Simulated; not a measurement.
Surface energy of the (10-12) surface of hcp Hf in its 1x1 cell, outermost plane spacing 1.25 Å in the ideal cut, worked from total energies, which count from the potentials' own zero.

Method: PBE (plane waves to 420 eV, PAW).

Slab: 12 atoms, 10.6 Å thick at the start; k 12x5x1, smearing 0.1 eV, dipole-corrected; all atoms relaxed; held to the start's symmetry, so lower structures may exist; no spin, no spin-orbit, no U.

| quantity | value |
|---|---|
| slab, Hf12 | -188650.4911 eV |
| bulk cell, Hf2, on the slab's in-plane mesh | -31442.7232 eV |
| area of one face | 24.088 Å² |

Question: What surface energy follows, as the mean over the slab's two faces?

Answer: the slab holds N = 6 bulk cells, so E(slab) − N·E(bulk) = 5.848 eV. Divided by 2A = 48.18 Å² this is 121.4 meV/Å², and with 1 eV/Å² = 16.02 J/m², γ = 1.94 J/m².
